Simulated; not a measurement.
## Effective masses and thermopower of diamond-type Si stretched along [110] (symmetry lowered to Imma)

Input:

```xyz
2
Lattice="0.0190 2.7333 2.7033 2.7333 0.0190 2.7033 2.7522 2.7522 0.0000" Properties=species:S:1:pos:R:3 pbc="T T T"
Si     1.3761     1.3761     1.3466
Si     0.0000     0.0000     0.0051
```

All values below come from PBEsol with spin-orbit coupling, rigid bands (plane waves, PAW). Condition of this run: uniaxial stress along [110] of -2 GPa (compression positive) (the target of the relaxation). Cell: cell and atoms relaxed with PBEsol, then loaded as said.

```json
{
 "band_gap": "0.34 eV",
 "electron conductivity mass (300 K, dilute)": "0.21 (x), 0.21 (y), 1.31 (z) mₑ",
 "hole conductivity mass (300 K, dilute)": "0.34 mₑ along x, y and z, but not isotropic (see below)",
 "effective density of states N_c (300 K)": "1.2e19 cm⁻³",
 "effective density of states N_v (300 K)": "1.0e19 cm⁻³",
 "density_of_states_mass_electrons": "0.62 mₑ",
 "density_of_states_mass_holes": "0.56 mₑ",
 "Seebeck coefficient, n-type 1e19 cm⁻³, 300 K": "-246 μV/K along x and y",
 "Seebeck coefficient, p-type 1e19 cm⁻³, 300 K": "286 μV/K",
 "best p-type power factor at 300 K for τ = 10 fs (best of x, y and z; densities from 1e16 to 1e21 cm⁻³ tried, whether or not they can be reached)": "13.7 μW/(cm·K²) at 3e20 cm⁻³"
}
```

x, y and z are the cubic axes. Under this stress the conductivity tensor also has large xy terms: electrons are lighter along [110] than along [1-10], and holes are heavier.

Rigid bands; masses and Seebeck coefficients take one relaxation time τ for all states and one kind of carrier; polarons and phonon drag are left out.
